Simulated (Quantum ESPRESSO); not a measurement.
**Input and output of a self-consistent single point for SnTe (Fm-3m, 2 atoms in the cell) (Quantum ESPRESSO)**

Computed with PBE, SSSP 1.1.2 efficiency (PBE) pseudopotentials (plane waves; Quantum ESPRESSO 7.5).

Input as run:

```fortran
&CONTROL
 calculation = 'scf'
 prefix = 'scf'
 outdir = './tmp'
 pseudo_dir = './'
 tprnfor = .true.
 tstress = .true.
/
&SYSTEM
 ibrav = 2
 A = 6.248020000
 nat = 2
 ntyp = 2
 ecutwfc = 40
 ecutrho = 320
 occupations = 'smearing'
 smearing = 'gaussian'
 degauss = 0.0099958
/
&ELECTRONS
 conv_thr = 1.0e-11
/
ATOMIC_SPECIES
Sn   118.7100  Sn_pbe_v1.uspp.F.UPF
Te   127.6000  Te_pbe_v1.uspp.F.UPF
ATOMIC_POSITIONS {alat}
Sn    0.000000000    0.000000000    0.000000000
Te   -0.500000000    0.500000000    0.500000000
K_POINTS {automatic}
6 6 6  0 0 0
```

Log, with long lists cut:

```
     G-vector sticks info
     --------------------
     sticks:   dense  smooth     PW     G-vecs:    dense   smooth      PW
     Sum        1531     769    241                39693    14163    2421

     bravais-lattice index     =            2
     lattice parameter (alat)  =      11.8070  a.u.
     unit-cell volume          =     411.4943 (a.u.)^3
     number of atoms/cell      =            2
     number of atomic types    =            2
     number of electrons       =        20.00
     number of Kohn-Sham states=           14
     kinetic-energy cutoff     =      40.0000  Ry
     charge density cutoff     =     320.0000  Ry
     scf convergence threshold =      1.0E-11
     mixing beta               =       0.7000
     number of iterations used =            8  plain     mixing
     Exchange-correlation= SLA  PW   PBE  PBE
                           (   1   4   3   4   0   0   0)

     crystal axes: (cart. coord. in units of alat)
               a(1) = (  -0.500000   0.000000   0.500000 )
               a(2) = (   0.000000   0.500000   0.500000 )
               a(3) = (  -0.500000   0.500000   0.000000 )

     reciprocal axes: (cart. coord. in units 2 pi/alat)
               b(1) = ( -1.000000 -1.000000  1.000000 )
               b(2) = (  1.000000  1.000000  1.000000 )
               b(3) = ( -1.000000  1.000000 -1.000000 )

     ./Sn_pbe_v1.uspp.F.UPF
     Pseudo is Ultrasoft + core correction, Zval = 14.0
     Using radial grid of  891 points,  6 beta functions with:
     Q(r) pseudized with  6 coefficients,  rinner =    1.200   1.200   1.200
                                                       1.200   1.200

     ./Te_pbe_v1.uspp.F.UPF
     Pseudo is Ultrasoft + core correction, Zval =  6.0
     Using radial grid of  891 points,  5 beta functions with:
     Q(r) pseudized with  6 coefficients,  rinner =    1.800   1.800   1.800
                                                       1.800   1.800

     atomic species   valence    mass     pseudopotential
     Sn               14.00   118.71000     Sn( 1.00)
     Te                6.00   127.60000     Te( 1.00)

     48 Sym. Ops., with inversion, found

   Cartesian axes

     site n.     atom                  positions (alat units)
         1        Sn     tau(   1) = (   0.0000000   0.0000000   0.0000000  )
         2        Te     tau(   2) = (  -0.5000000   0.5000000   0.5000000  )

     number of k points=    16  Gaussian smearing, width (Ry)=  0.0100
                       cart. coord. in units 2pi/alat
        k(    1) = (   0.0000000   0.0000000   0.0000000), wk =   0.0092593
        k(    2) = (  -0.1666667   0.1666667  -0.1666667), wk =   0.0740741
        k(    3) = (  -0.3333333   0.3333333  -0.3333333), wk =   0.0740741
   [... 13 lines left out ...]

     Dense  grid:    39693 G-vectors     FFT dimensions: (  48,  48,  48)

     Smooth grid:    14163 G-vectors     FFT dimensions: (  36,  36,  36)

     Initial potential from superposition of free atoms

     starting charge      18.9997, renormalised to      20.0000

     Self-consistent Calculation

     iteration #  1     ecut=    40.00 Ry     beta= 0.70
     Davidson diagonalization with overlap
     ethr =  1.00E-02,  avg # of iterations =  5.2

     total energy              =    -189.51894312 Ry
     estimated scf accuracy    <       0.63782662 Ry

     iteration #  2     ecut=    40.00 Ry     beta= 0.70
     Davidson diagonalization with overlap
     ethr =  3.19E-03,  avg # of iterations =  2.0

     total energy              =    -189.72641747 Ry
     estimated scf accuracy    <       0.20590384 Ry

     iteration #  3     ecut=    40.00 Ry     beta= 0.70
     Davidson diagonalization with overlap
     ethr =  1.03E-03,  avg # of iterations =  2.0

     total energy              =    -189.77786406 Ry
     estimated scf accuracy    <       0.00551415 Ry

   [... 5 blocks of this kind left out ...]

     iteration #  9     ecut=    40.00 Ry     beta= 0.70
     Davidson diagonalization with overlap
     ethr =  1.08E-11,  avg # of iterations =  2.0

     total energy              =    -189.77890222 Ry
     estimated scf accuracy    <          4.6E-10 Ry

     iteration # 10     ecut=    40.00 Ry     beta= 0.70
     Davidson diagonalization with overlap
     ethr =  2.32E-12,  avg # of iterations =  2.0

     End of self-consistent calculation

          k = 0.0000 0.0000 0.0000 (  1807 PWs)   bands (ev):

   -13.3683 -13.3683 -13.3611 -13.3611 -13.3611  -4.4267   3.9916   6.3726
     6.3726   6.3726  12.0896  12.0896  12.0896  13.2357

          k =-0.1667 0.1667-0.1667 (  1769 PWs)   bands (ev):

   -13.3694 -13.3694 -13.3606 -13.3593 -13.3593  -4.1861   2.7734   6.4112
     6.4112   7.1868  10.9133  10.9134  11.0097  13.3417

   [... 14 blocks of this kind left out ...]

     the Fermi energy is     8.6529 ev

!    total energy              =    -189.77890222 Ry
     estimated scf accuracy    <          4.2E-13 Ry
     smearing contrib. (-TS)   =      -0.00012545 Ry
     internal energy E=F+TS    =    -189.77877677 Ry

     The total energy is F=E-TS. E is the sum of the following terms:
     one-electron contribution =     -68.86858798 Ry
     hartree contribution      =      46.71717847 Ry
     xc contribution           =     -62.03253344 Ry
     ewald contribution        =    -105.59483382 Ry

     convergence has been achieved in  10 iterations

     Forces acting on atoms (cartesian axes, Ry/au):

     atom    1 type  1   force =    -0.00000000   -0.00000000    0.00000000
     atom    2 type  2   force =     0.00000000    0.00000000   -0.00000000

     Total force =     0.000000     Total SCF correction =     0.000000

          total   stress  (Ry/bohr**3)                   (kbar)     P=       35.38
   0.00024047   0.00000000   0.00000000           35.38        0.00        0.00
   0.00000000   0.00024047  -0.00000000            0.00       35.38       -0.00
   0.00000000  -0.00000000   0.00024047            0.00       -0.00       35.38

   JOB DONE.
```

The run converged in 10 iterations.

The starting cell comes from a database of computed structures (which also holds hypothetical and non-ambient phases and stackings), without a prior relaxation at this level. Its lattice was rescaled by a random factor within 2.5 % of one. With a pressure of about 4 GPa the cell is away from its equilibrium volume at this level.
